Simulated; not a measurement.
**Response to strain in CdGa2Se4**

Start from CdGa$_{2}$Se$_{4}$ (space group I-4, No. 82; a = 5.7263 Å, c = 10.7810 Å). Axes: x, y, z lie along a, b, c of the conventional cell.

Strains are applied to the cell and any free atomic positions relax; under biaxial strain the out-of-plane vector relaxes too.

Computed with Kohn–Sham DFT with the PBEsol functional, run with PAW and 420 eV plane waves, no spin-orbit coupling.

Notes on the quantities. energy relative to the base: free energy F.

| biaxial strain, plane normal [001], relaxed out of plane (%) | energy relative to the base (meV/atom) |
|---|---|
| -3 | 6.4 |
| -2.25 | 3.5 |
| -1.5 | 1.5 |
| -0.75 | ? |
| 0 | 0.0 |

Problem. Fit ΔE = Aε² + Bε³ (ε in %) to the rows shown and predict the withheld row.

Solution. Least squares on the printed values gives A = 0.627 and B = -0.028 meV/atom (largest residual 0.0 meV/atom); this predicts 0.4 meV/atom, and the run gives 0.4 meV/atom, in agreement.

No phonon test of stability was made.
